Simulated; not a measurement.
# Sensitivity of a calculation on Pb2W (P1, 6 atoms in the cell) to its settings

```yaml
crystal:
  lattice:
    - [0.00000, 4.77426, 4.77426]
    - [4.77426, 0.00000, 4.77426]
    - [4.77426, 4.77426, 0.00000]
  atoms:
    - { symbol: Pb, position: [0.12386, 0.11404, 0.12006] }
    - { symbol: Pb, position: [0.60271, 0.12635, 0.13801] }
    - { symbol: Pb, position: [0.12312, 0.62445, 0.13715] }
    - { symbol: Pb, position: [0.14220, 0.11671, 0.62289] }
    - { symbol: W, position: [0.74143, 0.76076, 0.73828] }
    - { symbol: W, position: [0.51668, 0.50768, 0.49362] }
```

Base run A: the program with revPBE, default PAW files made with PBE, self-consistent single point.

Its settings: kpoints.mp_grid.grid = 4 4 4; hamiltonian.xc = revpbe; hamiltonian.pseudopotentials = {kind: paw} (the program's default PAW files); scf.occupations.method = cold; scf.occupations.width = 0.136 eV.

The starting cell was generated: these elements placed on a structure prototype, without a prior relaxation; it need not be a known phase or ordering of this composition. Its atoms were displaced at random from the sites of space group no. 227. Spin polarisation is off. In the base run, with a pressure of about -9 GPa the cell is away from its equilibrium volume at this level. The program's pressure includes its estimate of the finite-basis (Pulay) stress.

ΔF is the free energy per atom less that of run A. A dash stands where there is no value to compare (another energy zero or no entropy term, no result, no spin, no clean gap, or a mesh too coarse for one). Total energies depend on the potentials, the functional and any Hubbard or dispersion term, so they are compared only between runs that share all of them.

Run A gave: pressure (GPa) -9.05; largest force (eV/Å) 0.588.

Runs:
- B: scf.convergence.dr2_threshold: default (1e-07 eV) → 1e-10 eV
- C: scf.occupations.width: 0.136 eV → 0.002 eV (far narrower than a 4 4 4 mesh can resolve in a metal, so this run's values carry a k-point sampling error)
- D: hamiltonian.xc: revpbe → pbe [PBE]
- E: hamiltonian.xc: revpbe → lda; magnetization.noncollinear: default → true; magnetization.spin_orbit: default → true [LDA (PW92) with spin-orbit coupling]
- F: scf.occupations.method: cold → methfessel_paxton; scf.occupations.width: 0.136 eV → 0.2 eV
- G: crystal.symmetry.detect: default → false
- H: scf.mixing.algorithm: default (the program chose MSR1) → anderson
- I: scf.mixing.preconditioner: default (the program chose Kerker) → local_kerker
- J: basis.precision: default → f64

Q: What does run D change against A?

A: The pressure goes from -9.05 to -9.88 GPa and the largest force goes from 0.588 to 0.565 eV/Å.

```json
[
 {"run": "A", "ΔF (meV/atom)": "0.00", "pressure (GPa)": "-9.05", "largest force (eV/Å)": "0.588"},
 {"run": "B", "ΔF (meV/atom)": "0.00", "pressure (GPa)": "-9.05", "largest force (eV/Å)": "0.588"},
 {"run": "C", "ΔF (meV/atom)": "0.24", "pressure (GPa)": "-9.04", "largest force (eV/Å)": "0.566"},
 {"run": "D", "ΔF (meV/atom)": "–", "pressure (GPa)": "-9.88", "largest force (eV/Å)": "0.565"},
 {"run": "E", "ΔF (meV/atom)": "–", "pressure (GPa)": "-11.46", "largest force (eV/Å)": "0.475"},
 {"run": "F", "ΔF (meV/atom)": "0.20", "pressure (GPa)": "-9.08", "largest force (eV/Å)": "0.589"},
 {"run": "G", "ΔF (meV/atom)": "0.00", "pressure (GPa)": "-9.05", "largest force (eV/Å)": "0.588"},
 {"run": "H", "ΔF (meV/atom)": "0.00", "pressure (GPa)": "-9.05", "largest force (eV/Å)": "0.588"},
 {"run": "I", "ΔF (meV/atom)": "0.00", "pressure (GPa)": "-9.05", "largest force (eV/Å)": "0.588"},
 {"run": "J", "ΔF (meV/atom)": "0.00", "pressure (GPa)": "-9.05", "largest force (eV/Å)": "0.588"}
]
```

Keys are those of the program.
